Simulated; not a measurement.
Starting structure for the (10-12) surface of trigonal Se in its 1x1 cell, outermost plane spacing 0.87 Å in the ideal cut (one of several cuts of this face).

```yaml
crystal:
  lattice:
    - [4.06671, 0.00000, 0.00000]
    - [0.00000, 8.71387, 0.00000]
    - [0.00000, 0.00000, 28.50000]
  atoms:
    - { symbol: Se, position: [0.87634, 0.03473, 0.28762] }
    - { symbol: Se, position: [0.24732, 0.23106, 0.31812] }
    - { symbol: Se, position: [0.87634, 0.42739, 0.34863] }
    - { symbol: Se, position: [0.37634, 0.70802, 0.36037] }
    - { symbol: Se, position: [0.74732, 0.90436, 0.39087] }
    - { symbol: Se, position: [0.37634, 0.10069, 0.42138] }
    - { symbol: Se, position: [0.87634, 0.38132, 0.43312] }
    - { symbol: Se, position: [0.24732, 0.57765, 0.46362] }
    - { symbol: Se, position: [0.87634, 0.77398, 0.49413] }
    - { symbol: Se, position: [0.37634, 0.05461, 0.50587] }
    - { symbol: Se, position: [0.74732, 0.25095, 0.53638] }
    - { symbol: Se, position: [0.37634, 0.44728, 0.56688] }
    - { symbol: Se, position: [0.87634, 0.72791, 0.57862] }
    - { symbol: Se, position: [0.24732, 0.92424, 0.60913] }
    - { symbol: Se, position: [0.87634, 0.12057, 0.63963] }
    - { symbol: Se, position: [0.37634, 0.40120, 0.65137] }
    - { symbol: Se, position: [0.74732, 0.59754, 0.68188] }
    - { symbol: Se, position: [0.37634, 0.79387, 0.71238] }
```

Computed with PBE with D3(BJ) dispersion (plane waves to 420 eV, PAW).

Slab: 18 atoms, 12.1 Å thick at the start; k 6x3x1, smearing 0.025 eV, dipole-corrected; all atoms relaxed; held to the start's symmetry, so lower structures may exist; no spin, no spin-orbit, no U.

Which atoms move most when this structure relaxes, how far, and what energy is gained?

the energy falls by 1.10 eV; 2 Se–Se bonds formed. Moves over a fifth of the largest (Å, atoms counted from 1):

| atom | Δx | Δy | Δz |
|---|---|---|---|
| Se1 | 0.02 | -0.08 | 0.58 |
| Se18 | 0.02 | 0.08 | -0.58 |
| Se4 | 0.09 | 0.04 | -0.18 |
| Se5 | 0.03 | -0.09 | -0.19 |
| Se14 | 0.03 | 0.09 | 0.19 |
| Se15 | 0.09 | -0.04 | 0.18 |
| Se3 | -0.05 | 0.16 | 0.02 |
| Se16 | -0.05 | -0.16 | -0.02 |
| Se2 | -0.08 | 0.02 | 0.13 |
| Se17 | -0.08 | -0.02 | -0.13 |
| Se9 | 0.06 | -0.05 | 0.11 |
| Se10 | 0.06 | 0.05 | -0.11 |

Path of the relaxation:

| step | E − E_final (eV) | largest force component (eV/Å) |
|---|---|---|
| 1 | 1.096 | 1.036 |
| 2 | 0.483 | 0.319 |
| 4 | 0.238 | 0.219 |
| 5 | 0.177 | 0.208 |
| 7 | 0.061 | 0.269 |
| 8 | 0.017 | 0.137 |
| 11 | 0.001 | 0.048 |
| 12 | 0.000 | 0.017 |
